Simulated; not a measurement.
## A computed series for Ni2P: element substitutions

The reference is Ni$_{2}$P (space group P-62m, No. 189; a = 5.805 Å, c = 3.318 Å; non-magnetic).

Each row replaces one element on all its sites; cell and atoms are relaxed.

Calculations: PBEsol, no spin-orbit coupling.

| change | c/a ratio | lattice parameter a |
|---|---|---|
| base | 0.572 | 5.805 Å |
| Ni → Te | 0.493 | [?] |
| P → Sb | [?] | [?] |
| P → Bi | 0.645 | 6.398 Å |

What belongs in the blanks?


- Ni → Te, lattice parameter a: 7.951 Å
- P → Sb, c/a ratio: 0.599
- P → Sb, lattice parameter a: 6.297 Å

Whether these cells are dynamically stable was not tested. As relaxed here, Te2P, Ni2Sb and Ni2Bi are hypothetical phases, not in the database extracts checked. Starting moments died away, wholly or in part, for the base, P → Sb and P → Bi; another magnetic solution may exist. The final runs are not spin-polarised. An odd electron count without spin: Te2P, Ni2P, Ni2Sb and Ni2Bi.
